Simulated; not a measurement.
System: antifluorite Li2S. Method: B3LYP (VWN-RPA form) (PAW).

Numerical settings: plane-wave cutoff 520 eV, 8×8×8 k mesh, scalar-relativistic PAW data made under PBE.

Cell (relaxed at this level):

```yaml
crystal:
  lattice:
    - [0.00000, 2.85882, 2.85882]
    - [2.85882, 0.00000, 2.85882]
    - [2.85882, 2.85882, 0.00000]
  atoms:
    - { symbol: Li, position: [0.25000, 0.25000, 0.25000] }
    - { symbol: Li, position: [0.75000, 0.75000, 0.75000] }
    - { symbol: S, position: [0.00000, 0.00000, 0.00000] }
```

Give the computed elastic constant C44, Poisson ratio, Young modulus, elastic constant C11 and elastic constant C12.


- elastic constant C44: 34.6 GPa
- Poisson ratio: 0.171
- Young modulus: 81.0 GPa
- elastic constant C11: 87.2 GPa
- elastic constant C12: 17.9 GPa

Elastic constants are with the ions relaxed.

Computed values are for the static lattice.
